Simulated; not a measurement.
We look at the energy of the reaction as written. Reaction: 4 V (bcc) + 6 Fe (bcc) + 2 N2 (gas) → cell A. A negative value means that the right-hand side lies lower.

Cell A: a stack of composition V4Fe6N4 on the in-plane vectors of Fe (bcc, Im-3m) (100), but not a cut of that crystal, 14 atoms, square cell of 2.83 Å (8.0 Å²), symmetry P4mm, 15.4 Å thick under 16 Å of vacuum, so it may be strained; planes from bottom to top: Fe × 6 | VN × 4; a model cell; spin state with PBE: parallel moments, net moment 14.8 μB a cell, k-point mesh 16×16×1.
```xyz
14
Lattice="2.8318 0.0000 0.0000 0.0000 2.8318 0.0000 0.0000 0.0000 31.1694" Properties=species:S:1:pos:R:3 pbc="T T T"
Fe     1.4159     1.4159     7.9718
Fe     0.0000     0.0000     9.3646
Fe     1.4159     1.4159    10.8174
Fe     0.0000     0.0000    12.2357
Fe     1.4159     1.4159    13.6685
Fe     0.0000     0.0000    15.0817
N      2.8318     0.0000    16.9504
N      1.4159     1.4159    19.0741
N      2.8318     0.0000    21.1529
N      1.4159     1.4159    23.4204
V      2.8318     0.0000    18.9848
V      1.4159     1.4159    17.0076
V      2.8318     0.0000    23.1184
V      1.4159     1.4159    21.2914
```

Reference: V (bcc, Im-3m), 1 atom in the cell; spin state with PBE: no moments, k-point mesh 28×28×28 on the run's own vectors. Conventional cell: a = b = c = 2.999 Å, α = β = γ = 90.00°.

Reference: Fe (bcc, Im-3m), 1 atom in the cell, a perfect crystal on lattice vectors that match the other cells'; spin state with PBE: net moment 2.2 μB a cell, k-point mesh 16×16×32 on the run's own vectors.

Reference: an isolated N2 molecule (singlet) in a box of 11 × 11 × 13 Å.

All numbers come from an electronic-structure code, plane waves with PAW, the program's default PAW set, cutoff 420 eV. The structures are at rest with PBE, within the held lattices. Neutral cells; Fermi-Dirac smearing of at most 0.10 eV in the solids, energies taken to zero width. A dispersion term (D3(BJ), or D4 for r2SCAN) was computed beside these levels and is taken off wherever the name lacks it. Nuclei at rest; no vibrational terms. No structure search was made; lower ones may exist. No Hubbard U is applied. Spin states are those reached from the starting moments, not proven ground states. No correction for cell size. Cell A has symmetry P4mm and got no random move, so less symmetric positions, which may lie lower, weren't tried.

What is the computed value (PBE)?

-6.05 eV, for 4 V (bcc) + 6 Fe (bcc) + 2 N2 (gas) → cell A.
